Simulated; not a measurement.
System: interstitial H in monoclinic ZrO2 strained by -1.5 % along x and y, z held (charge state -1). Method: PBE, PAW (plane waves to 420 eV).

Settings: 96 host sites, the strained lattice (strain from the relaxed PBE one, atoms relaxed), the Γ point alone, smearing 0.01 eV, spin-restricted, no image-charge correction. Static, classical nuclei. The charge state is imposed; whether it is stable for some Fermi level was not computed. Sites that were not tried may lie lower. At one site or more, about 1.0 electron(s) of the cell lie at energies of the host's conduction band, so they may not be on the defect. On the k-point mesh the defect's levels are only partly filled at one site or more.

Barriers: single points on a 2×2×2 k-point mesh shifted by half a step at the bands' geometries.

Relaxed starting cell (atoms counted from 1):

```
Zr32HO64
1.0
   10.22300     0.00000     0.00000
    0.00000    10.32629     0.00000
   -1.77998     0.00000    10.60481
Zr O H
32 64 1
Direct
  0.13800   0.22705   0.35851
  0.14088   0.22918   0.85674
  0.13562   0.73007   0.35743
  0.14021   0.72872   0.85658
  0.63943   0.22652   0.35548
  0.63939   0.23061   0.85519
  0.63907   0.72778   0.35362
  0.63979   0.73002   0.85494
  0.36339   0.28425   0.15045
  0.36250   0.27399   0.64225
  0.36171   0.77351   0.14543
  0.36139   0.77173   0.64499
  0.86396   0.27334   0.14564
  0.86229   0.27232   0.64567
  0.86345   0.77177   0.14457
  0.86183   0.77048   0.64606
  0.35911   0.47926   0.38546
  0.36474   0.47756   0.89396
  0.36145   0.97900   0.39433
  0.36216   0.98053   0.89594
  0.86044   0.47791   0.39509
  0.86652   0.48005   0.89641
  0.86007   0.97807   0.39600
  0.86288   0.97929   0.89658
  0.14094   0.02516   0.10655
  0.13844   0.02155   0.60641
  0.14887   0.52044   0.11020
  0.13999   0.52144   0.60531
  0.63831   0.02436   0.10641
  0.63851   0.02127   0.60586
  0.63919   0.52081   0.10212
  0.63688   0.52089   0.60376
  0.03087   0.08517   0.42900
  0.03253   0.09009   0.92702
  0.03134   0.58740   0.42710
  0.03702   0.58856   0.92918
  0.53548   0.08311   0.42540
  0.53249   0.09054   0.92574
  0.53304   0.58499   0.42076
  0.53276   0.59063   0.92463
  0.48535   0.39420   0.05624
  0.46619   0.41477   0.57016
  0.46781   0.91388   0.07453
  0.46739   0.91259   0.57472
  0.97131   0.41301   0.07652
  0.96754   0.41310   0.57585
  0.96880   0.91319   0.07453
  0.96787   0.91079   0.57590
  0.46347   0.32640   0.33342
  0.47141   0.34327   0.81490
  0.46812   0.83724   0.32421
  0.46822   0.83958   0.82433
  0.96186   0.33263   0.32915
  0.96994   0.33874   0.82484
  0.96554   0.83876   0.32414
  0.96826   0.83781   0.82567
  0.02985   0.15897   0.17899
  0.03315   0.16209   0.67775
  0.03277   0.66252   0.17625
  0.03315   0.66179   0.67747
  0.53255   0.16312   0.17775
  0.53344   0.16304   0.67423
  0.53158   0.66028   0.17386
  0.53367   0.66416   0.67420
  0.22322   0.37198   0.49062
  0.22646   0.37559   0.98927
  0.22373   0.87258   0.48948
  0.22394   0.87390   0.98906
  0.72332   0.37112   0.48824
  0.73009   0.37293   0.98621
  0.72371   0.87034   0.48900
  0.72411   0.87281   0.98809
  0.27642   0.13289   0.01279
  0.27669   0.12738   0.51234
  0.28124   0.63109   0.01118
  0.27628   0.62847   0.51209
  0.77641   0.12954   0.01303
  0.77704   0.12795   0.51326
  0.77714   0.62907   0.01122
  0.77556   0.62783   0.51197
  0.27655   0.12285   0.26285
  0.27770   0.12292   0.76229
  0.27115   0.63254   0.26619
  0.27756   0.62213   0.76135
  0.77654   0.12044   0.26261
  0.77675   0.12292   0.76338
  0.77712   0.62166   0.26161
  0.77731   0.62233   0.76253
  0.20185   0.37172   0.24615
  0.22501   0.37831   0.73958
  0.22366   0.88147   0.23925
  0.22414   0.87884   0.73936
  0.72185   0.37843   0.23771
  0.72545   0.37934   0.73716
  0.72242   0.87788   0.23767
  0.72479   0.87902   0.73880
  0.36043   0.47259   0.18320
```
Cell charge -1.

End state 1 differs by these moves (Å; atoms that move under 0.08 Å are left out):

| atom | element | Δx | Δy | Δz |
|---|---|---|---|---|
| 7 | Zr | -0.01 | -0.11 | -0.02 |
| 9 | Zr | -0.01 | -0.11 | -0.02 |
| 17 | Zr | 0.00 | 0.01 | 0.15 |
| 21 | Zr | -0.08 | 0.03 | -0.04 |
| 27 | Zr | -0.08 | 0.03 | -0.04 |
| 31 | Zr | 0.00 | 0.01 | 0.15 |
| 39 | O | -0.22 | 0.23 | 0.26 |
| 40 | O | 0.01 | -0.04 | 0.08 |
| 41 | O | -0.22 | 0.23 | 0.26 |
| 42 | O | 0.01 | -0.04 | 0.08 |
| 49 | O | 0.07 | 0.15 | -0.06 |
| 50 | O | -0.06 | -0.07 | 0.14 |
| 53 | O | 0.07 | 0.06 | -0.04 |
| 59 | O | 0.07 | 0.06 | -0.04 |
| 63 | O | 0.07 | 0.15 | -0.06 |
| 64 | O | -0.06 | -0.07 | 0.14 |
| 83 | O | 0.09 | -0.10 | -0.02 |
| 87 | O | 0.24 | 0.08 | -0.06 |
| 89 | O | 0.24 | 0.08 | -0.06 |
| 93 | O | 0.09 | -0.10 | -0.02 |
| 97 | H | 2.62 | 0.58 | 1.44 |

### Question
What is the computed forward and backward barriers to end state 1 (PBE, PAW)?

### Answer
forward 0.48 eV, backward 0.48 eV; at the saddle point atom 97 has neighbours 4 O at 2.29, 2 O at 2.64; 2 Zr at 2.08 Å. The saddle point's order was not checked, and it lies on a symmetry element of the cell, where a band can be held.
